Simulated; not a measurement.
Base system: ZnCu2SnS4 (space group I-4, No. 82).

```xyz
8
Lattice="-2.7341 2.7341 5.4675 2.7341 -2.7341 5.4675 2.7341 2.7341 -5.4675" Properties=species:S:1:pos:R:3 pbc="T T T"
Cu     0.0000     0.0000     0.0000
Cu     0.0000     2.7341     2.7338
Zn     2.7341     0.0000     2.7338
Sn     0.0000     0.0000     5.4675
S      1.4561    -1.4127     6.8825
S      1.3215     1.2780    -1.4150
S      1.2780     4.1468     1.4150
S      1.4127     1.4561     4.0526
```

Level of theory: DFT with PBE, PAW potentials and a 420 eV plane-wave cutoff, without spin-orbit coupling.

Before the change:

| Property | Result |
|---|---|
| Valley order | Γ 0.05 eV; X (0, 0, 1/2) 0.47 eV |
| Pressure | 0.0 GPa |

Now apply this change: an isotropic linear strain of +3.00 %, atoms relaxed at fixed cell.

**Question.** What happens to the valley order, energy relative to the base and pressure?

**Answer.** The valley order (the lowest conduction-band minima on the path, energy above the VBM, named in the base's zone) becomes Γ 0.04 eV; X (0, 0, 1/2) 0.38 eV (base: Γ 0.05 eV; X (0, 0, 1/2) 0.47 eV); the energy grows by 31 meV/atom; the pressure (mean of the normal stresses, compression positive) goes from zero to -4.9 GPa.

Stability against distortions was not tested. All final runs are without spin polarisation. The strained cell's VBM lies off Γ, between N and Γ, so its 0.04 eV is an indirect gap. Both fundamental gaps are no wider than the smearing (0.05 eV), so their small difference means little.
